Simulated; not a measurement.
**(GaN)7/(VN)7 rock salt (110) superlattice on GaN (GaN held in this type, which need not be the stable form)**

A (110) superlattice of 7 layers of GaN and 7 of VN (both in the rock salt type), in-plane lattice that of GaN; the cell holds Ga7N14V7 (GaN held in this type, which need not be the stable form). VN is a metal, and barriers are from its Fermi level to the edges of the other layer. The negative electron barrier means that GaN's PBE conduction edge lies below the Fermi level: electrons spill into the thin GaN layer, and the values give the line-up in this superlattice, not the Schottky barriers of a thick contact. PBE also makes GaN's gap, the sum of the two barriers, too small.

Method: PBE (plane waves to 420 eV, PAW). Spin–orbit coupling is left out; the runs are not spin-polarised. Its k-point mesh 12×9×2, Fermi–Dirac width 0.05 eV.

| Quantity | Result |
|---|---|
| period | 20.59 Å |
| in-plane lattice vector | 3.018 Å |
| strain of bulk VN held on this lattice, in plane and along the normal | +3.68 %, then -2.66 % |
| hole barrier (PBE) | 1.30 eV |
| electron barrier (PBE) | -0.89 eV |

```
CELL_PARAMETERS angstrom
      3.01810     0.00000     0.00000
      0.00000     4.26821     0.00000
      0.00000     0.00000    20.58571
ATOMIC_POSITIONS crystal
  Ga 0.00000 0.00000 0.00240
  N  0.00000 0.50000 0.99897
  Ga 0.50000 0.50000 0.07249
  N  0.50000 0.00000 0.07383
  Ga 0.00000 0.00000 0.14763
  N  0.00000 0.50000 0.14672
  Ga 0.50000 0.50000 0.22043
  N  0.50000 0.00000 0.22043
  Ga 0.00000 0.00000 0.29323
  N  0.00000 0.50000 0.29414
  Ga 0.50000 0.50000 0.36837
  N  0.50000 0.00000 0.36703
  Ga 0.00000 0.00000 0.43846
  N  0.00000 0.50000 0.44189
  V  0.50000 0.50000 0.52105
  N  0.50000 0.00000 0.51122
  V  0.00000 0.00000 0.58297
  N  0.00000 0.50000 0.58389
  V  0.50000 0.50000 0.64970
  N  0.50000 0.00000 0.65109
  V  0.00000 0.00000 0.72043
  N  0.00000 0.50000 0.72043
  V  0.50000 0.50000 0.79115
  N  0.50000 0.00000 0.78977
  V  0.00000 0.00000 0.85789
  N  0.00000 0.50000 0.85697
  V  0.50000 0.50000 0.91980
  N  0.50000 0.00000 0.92963
```
